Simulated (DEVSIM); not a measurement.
Device: abrupt In0.49Ga0.51P n-p junction, at 250 K.

| layer (left to right) | material | thickness (μm) | Nd (cm⁻³) | Na (cm⁻³) | τn (s) | τp (s) |
|---|---|---|---|---|---|---|
| 1 | In0.49Ga0.51P | 0.140 | 1.3e15 | - | 1.5e-9 | 1.5e-9 |
| 2 | In0.49Ga0.51P | 9.80 | - | 1.6e16 | 1.5e-9 | 1.5e-9 |

Left contact: ohmic. Right contact: ohmic. Voltage is applied to the left contact. Recombination: SRH at mid-gap, Auger. Mobility is μmin + (μ − μmin)/(1 + (N/Nref)^α).

This is a model device: material constants are rounded textbook-type values typed into the input, and sizes, dopings and lifetimes were drawn at random. Values at 300 K; Nc and Nv go as T^1.5, mobilities as T to minus their exponent, the gap by Varshni's rule with the affinity fixed.

```tsv
parameter	In0.49Ga0.51P
gap (eV)	1.89
affinity (eV)	4
permittivity	11.8
Nc (cm⁻³)	9e17
Nv (cm⁻³)	1.3e19
μn (cm²/Vs)	1500
μp (cm²/Vs)	80
μn,min	400
μp,min	15
Nref,n	2e16
Nref,p	1.5e17
αn	0.7
αp	0.8
T exponent of μn	1.66
T exponent of μp	2
Cn (cm⁶/s)	3e-30
Cp (cm⁶/s)	3e-30
Varshni α (eV/K)	0.0005
Varshni β (K)	250
```

Simulated with DEVSIM: 1D drift-diffusion, Boltzmann statistics, complete ionisation; no tunnelling, impact ionisation, image-force lowering or self-heating.

Question: Tabulate band edges, carrier densities and field at -1.3 V on the left contact.

Answer: Energies count from the Fermi level of the right contact; mesh points crowd at the junctions.

```
x (μm)   Ec (eV)  Ev (eV)  n (cm⁻³)  p (cm⁻³)  field (V/cm)
-------  -------  -------  --------  --------  ------------
0.000      1.435   -0.474    1.3e15     < 1e2         16000
0.01817    1.465   -0.445    3.3e14     8.0e9         16000
0.04517    1.510   -0.400    4.1e13    8.3e10         17000
0.08329    1.575   -0.334    1.9e12    1.8e12         18000
0.1204     1.642   -0.267    8.7e10    4.1e13         18000
0.1391     1.677   -0.233    1.7e10    2.0e14         19000
0.1585     1.709   -0.200     3.9e9    9.0e14         14000
0.2119     1.756   -0.153     4.3e8    8.1e15          4400
0.2924     1.770   -0.140     2.2e8    1.5e16           360
0.4405     1.771   -0.138     2.0e8    1.6e16           ≈ 0
0.7129     1.771   -0.138     1.7e8    1.6e16           ≈ 0
1.408      1.771   -0.138     1.2e8    1.6e16           ≈ 0
2.491      1.771   -0.138     7.2e7    1.6e16           ≈ 0
4.485      1.771   -0.138     2.7e7    1.6e16           ≈ 0
7.495      1.771   -0.138   5600000    1.6e16           ≈ 0
8.622      1.771   -0.138   2600000    1.6e16           ≈ 0
9.234      1.771   -0.138   1300000    1.6e16           ≈ 0
9.567      1.771   -0.138    680000    1.6e16           ≈ 0
9.781      1.771   -0.138    290000    1.6e16           ≈ 0
9.864      1.771   -0.138    140000    1.6e16           ≈ 0
9.910      1.771   -0.138     55000    1.6e16           ≈ 0
9.940      1.771   -0.138     < 1e2    1.6e16           ≈ 0
```
